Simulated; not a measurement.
**What biaxial strain +1.50 %, plane normal [001], relaxed out of plane does to SnSe2**

The parent structure is SnSe2 in the CdI2 type structure (space group P-3m1, No. 164; a = 3.840 Å, c = 6.007 Å; layered, stacked along the Cartesian z axis). Axes: x lies along a and z along c of the hexagonal cell.

Perturbation: biaxial strain +1.50 %, plane normal [001], relaxed out of plane (Cartesian); in-plane vectors clamped, the third vector and the atoms free.

Method: PBE-D3(BJ)/PAW, no SOC. Settings: 10×10×6 k-points, 0.05 eV Fermi–Dirac smearing.

| quantity | base | changed | shift |
|---|---|---|---|
| volume per atom | 25.57 Å³ | 25.84 Å³ | +0.27 Å³ |
| space group | P-3m1 (No. 164) | P-3m1 (No. 164) | – |
| shortest interatomic distance | 2.730 Å | 2.747 Å | +0.0161 Å |
| pressure (mean of the normal stresses, compression positive) | 0.00 GPa | -1.01 GPa | -1.01 GPa |
| band gap | 0.36 eV | 0.21 eV | -0.15 eV |
| gap character | indirect, K–Γ (79 % along) → k = (0, 0.400, 1/3) in the run's primitive reciprocal basis | indirect, K–Γ (79 % along) → k = (0, 0.400, -1/3) in the run's primitive reciprocal basis | – |
| smallest direct gap | 0.82 eV | 0.45 eV | -0.37 eV |
| out-of-plane strain | – | -1.89 % | – |
| ratio −ε⊥/ε∥ | – | 1.26 | – |
| mean in-plane stress (compression positive) | – | -1.5 GPa | – |

Final structure (turned so that z lies along the plane normal):

```
CELL_PARAMETERS angstrom
      3.89778     0.00000     0.00000
      1.94889     3.37558     0.00000
      0.00000     0.00000     5.89283
ATOMIC_POSITIONS crystal
  Sn 0.00000 0.00000 0.00000
  Se 0.33333 0.33333 0.26719
  Se 0.66667 0.66667 0.73281
```

Cost of the whole job for the changed cell (relaxation, final SCF and bands): about 50 core-seconds (a rough figure).

No phonon test of stability was made. A zero or small gap of SnSe2 under biaxial strain +1.50 %, plane normal [001], relaxed out of plane can be the functional's error rather than a property of the material.
